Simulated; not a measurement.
The starting structures come from a database of crystals and need not be the phases stable at ambient conditions.

**Evanescent states of Be₃N₂ (R3m, not sure to be the ambient phase, 5 atoms a cell, 6.8 Å³ an atom) along the normal of (110)**

The numbers are results of r2SCAN (plane waves, PAW), not measurements.

No gap correction and no spin-orbit coupling.

Energies count from the valence-band top; κ is the least over a 8×6 mesh across the current.

```csv
E (eV),κ (1/Å),where
0.09,0.083,Γ
0.26,0.141,Γ
0.42,0.179,Γ
0.59,0.208,Γ
0.77,0.232,Γ
0.94,[?],Γ
1.10,[?],Γ
1.27,[?],Γ
1.45,[?],Γ
1.61,[?],Γ
1.78,[?],Γ
1.96,[?],Γ
2.12,[?],Γ
2.29,[?],Γ
2.46,[?],Γ
2.63,0.240,Γ
2.81,0.217,Γ
2.98,0.189,Γ
3.15,0.152,Γ
3.31,0.095,Γ
```

Problem. Fill in the missing entries.

Solution. 
- 0.94, κ (1/Å): 0.252
- 1.10, κ (1/Å): 0.269
- 1.27, κ (1/Å): 0.284
- 1.45, κ (1/Å): 0.297
- 1.61, κ (1/Å): 0.309
- 1.78, κ (1/Å): 0.309
- 1.96, κ (1/Å): 0.299
- 2.12, κ (1/Å): 0.288
- 2.29, κ (1/Å): 0.275
- 2.46, κ (1/Å): 0.259
